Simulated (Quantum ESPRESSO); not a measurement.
A working Quantum ESPRESSO input for CoMoP2 (P6_3/mmc, 8 atoms in the cell) (DFT, PBEsol, plane waves, GBRV 1.5 ultrasoft (PBESOL) pseudopotentials):

```fortran
&control
 calculation = 'scf'
 prefix = 'CoMoP2'
 outdir = './out'
 pseudo_dir = './'
 tprnfor = .true.
 tstress = .true.
/
&system
 ibrav = 0
 nat = 8
 ntyp = 3
 ecutwfc = 50
 ecutrho = 400
 occupations = 'smearing'
 smearing = 'gaussian'
 degauss = 0.0099958
/
&electrons
 conv_thr = 1.0d-9
 mixing_beta = 0.5
/
ATOMIC_SPECIES
Co    58.9332  co_pbesol_v1.2.uspp.F.UPF
Mo    95.9500  mo_pbesol_v1.uspp.F.UPF
P     30.9738  p_pbesol_v1.5.uspp.F.UPF
CELL_PARAMETERS angstrom
   3.294140044     0.000000000     0.000000000
  -1.647070022     2.852808962     0.000000000
   0.000000000     0.000000000    11.106350000
ATOMIC_POSITIONS crystal
Co    0.000000000    0.000000000    0.000000000
Co    0.000000000    0.000000000    0.500000000
Mo    0.000000000    0.000000000    0.250000000
Mo    0.000000000    0.000000000    0.750000000
P     0.333333333    0.666666667    0.108810000
P     0.666666667    0.333333333    0.891190000
P     0.666666667    0.333333333    0.608810000
P     0.333333333    0.666666667    0.391190000
K_POINTS automatic
6 6 2  0 0 0
```

The run converged in 13 iterations: free energy E − TS -12756.3321 eV; Fermi level (on the code's own zero) 16.34 eV; pressure -4.39 GPa; largest force (vector length) 0.067 eV/Å. Each of these slips is then made, one at a time:

(1)
```diff
- ntyp = 3
+ ntyp = 2
```

(2)
```diff
  degauss = 0.0099958
-/
 &electrons
```

### Question
How does each altered input end?

### Answer

(1) A species count that does not match the list of species. The program stopped before any SCF iteration.
```
Error in routine read_cards (5):
species P in ATOMIC_POSITIONS is nonexistent
```

(2) A namelist without its closing slash. The program stopped before any SCF iteration.
```
Error in routine  read_namelists (1):
bad line in namelist &system: "&electrons" (error could be in the previous line)
```

The starting cell comes from a database of computed structures (which also holds hypothetical and non-ambient phases and stackings), without a prior relaxation at this level. Spin polarisation is off, so a magnetic state, if there is one, cannot be reached. In the base run, with a pressure of about -4 GPa the cell is away from its equilibrium volume at this level.

Left out of this page: 4 runs of the series outside the window shown, repeating another row's setting, or not comparable.
